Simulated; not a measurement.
# Ladder of methods for the band gap of cubic perovskite BaZrO3

Reference value: 5.3 eV (measured, temperature not stated, no zero-point or thermal correction, first of three measured values (5.3, 4.86, 4.8); as tabulated in Lindman et al. (2015), arXiv:1503.06612).

### Question
Which of these levels comes closest to the reference?
A) PBE-D3(BJ)
B) PBE-D4
C) dielectric-dependent PBE hybrid
D) r²SCAN+rVV10

### Answer
C, dielectric-dependent PBE hybrid

```json
[
 {"level (code)": "PBE-D3(BJ)", "value (eV)": "3.22", "cell (Å³/atom)": "14.85", "difference (eV)": "-2.08"},
 {"level (code)": "PBE-D4", "value (eV)": "3.21", "cell (Å³/atom)": "14.89", "difference (eV)": "-2.09"},
 {"level (code)": "r²SCAN+rVV10", "value (eV)": "3.74", "cell (Å³/atom)": "14.75", "difference (eV)": "-1.56"},
 {"level (code)": "dielectric-dependent PBE hybrid", "value (eV)": "5.06", "cell (Å³/atom)": "14.72", "difference (eV)": "-0.24"}
]
```

Closest of the ranked levels: dielectric-dependent PBE hybrid (-0.24 eV). Once the reference is moved by up to 0.44 eV (a margin picked here for doubts on the reference and the settings, and for temperature and zero-point motion) and values within 0.03 eV count as equal, the farthest can be PBE-D4 (-2.09 eV) or PBE-D3(BJ) (-2.08 eV). Of the ranked levels only dielectric-dependent PBE hybrid lands within 1 eV.

Density-functional gaps are differences of (generalised) Kohn–Sham levels of a static lattice; semilocal ones lie below quasiparticle gaps as a rule. Measured gaps hold zero-point and thermal shifts unless a correction is named. Spin–orbit coupling is included only where a level's name says +SOC; with heavier elements it mostly lowers gaps and can invert bands.  The dielectric-dependent PBE hybrid took an exact-exchange fraction of 0.206 (1/ε∞ as computed). PBE-D3(BJ), PBE-D4, r²SCAN+rVV10: the gap is read on the k mesh or supercell of the run alone and can be too large. Values are at the level's own relaxed cell; dielectric-dependent PBE hybrid at the measured cell. Cutoffs and k meshes differ between the levels. The program's density-functional and Hartree–Fock values are scalar-relativistic unless marked +SOC, with PAW data made under PBE.

Differences are worked out from the printed values.
